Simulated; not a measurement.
Base system: W in the bcc (W type) structure (space group Im-3m, No. 229; a = 3.154 Å).

Structures relaxed with the program, PBEsol, PAW, cutoff 420 eV, no SOC.

Base:

Simulated powder pattern, Co Kα, λ = 1.79026 Å (kinematic, ideal powder, no thermal factors, no anomalous dispersion; the 8 strongest lines at most, above 2 %, up to 2θ = 90°):

| 2θ (°) | I/Imax (%) | hkl |
|---|---|---|
| 47.32 | 100 | (110) |
| 69.16 | 17 | (200) |
| 88.07 | 39 | (211) |

One thing is altered: Mo replaces 75.0 % of the W, ordered in a cell of 4 atoms (starting symmetry Immm) and fully relaxed.

Starting cell:

```xyz
4
Lattice="0.0000 0.0000 -3.1358 -3.1358 3.1358 0.0000 4.7037 1.5679 1.5679" Properties=species:S:1:pos:R:3 pbc="T T T"
Mo     0.0000     0.0000     0.0000
Mo    -1.5679     1.5679    -1.5679
W      0.0000     3.1358     0.0000
Mo     1.5679     1.5679    -1.5679
```

Problem. How do the reflections move or split?

Solution. 
Simulated powder pattern, Co Kα, λ = 1.79026 Å (kinematic, ideal powder, no thermal factors, no anomalous dispersion; the 8 strongest lines at most, above 2 %, up to 2θ = 90°):

| 2θ (°) | I/Imax (%) | hkl |
|---|---|---|
| 23.29 | 3.7 | (002) |
| 26.08 | 5.8 | (011) |
| 47.60 | 20 | (020) |
| 47.62 | 100 | (112) |
| 69.62 | 13 | (024) |
| 69.65 | 6.6 | (200) |
| 88.70 | 15 | (132) |
| 88.74 | 30 | (220) |

The indices refer to each structure's own conventional cell; one index is shown for lines that coincide. The space group is now Immm (No. 71).

These are small ordered cells, not random alloys; other orderings at the same x differ. No phonon test of stability was made. The final runs are not spin-polarised.
